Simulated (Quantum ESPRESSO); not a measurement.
Troubleshooting Quantum ESPRESSO: a failed run on FeAl (P1, 2 atoms in the cell). The aim is a zone-centre phonon calculation with DFT, PBE, plane waves, PSlibrary PAW (PBE) pseudopotentials.

The self-consistent step had converged with these keywords: prefix = feal; ecutwfc = 55 Ry; ecutrho = 330 Ry; occupations = smearing; smearing = gaussian; degauss = 0.0073499 Ry; potentials = {Al: Al.pbe-n-kjpaw_psl.1.0.0.UPF, Fe: Fe.pbe-n-kjpaw_psl.1.0.0.UPF}; K_POINTS = automatic 12 12 12 0 0 0; conv_thr = 1e-10 Ry. The next shown step is ph.x.

Input:

```fortran
phonons at the zone centre
&inputph
 prefix = 'feal',
 outdir = './out',
 tr2_ph = 1.0d-14,
 fildyn = 'dyn.G',
 niter_ph = 3,
/
0.0 0.0 0.0
```

Log, with long lists cut:

```
     Representation #   1 mode #   1

     Self-consistent Calculation

      iter #   1   av.it.:   6.0
      thresh= 1.000E-02 alpha_mix =  0.700 |ddv_scf|^2 =  1.548E-07

      iter #   2   av.it.:  13.4
      thresh= 3.934E-05 alpha_mix =  0.700 |ddv_scf|^2 =  9.866E-08

      iter #   3   av.it.:  13.7
      thresh= 3.141E-05 alpha_mix =  0.700 |ddv_scf|^2 =  3.767E-07
     End of self-consistent calculation

     No convergence has been achieved
   JOB DONE.
STOP 1
```

Task: Diagnose the run.

Result: The fault is an iteration limit that is too low. The loop is cut before its threshold is met, so whatever is printed at the end is not self-consistent. To fix it, raise the limit, or leave it to the default. The run ended unconverged in one of its stages.

On the sound input: the starting cell has typed, rounded lattice constants, without a prior relaxation at this level. Its atoms were displaced at random from the sites of space group no. 221. Spin polarisation is off. With a pressure of about -7 GPa the cell is away from its equilibrium volume at this level.
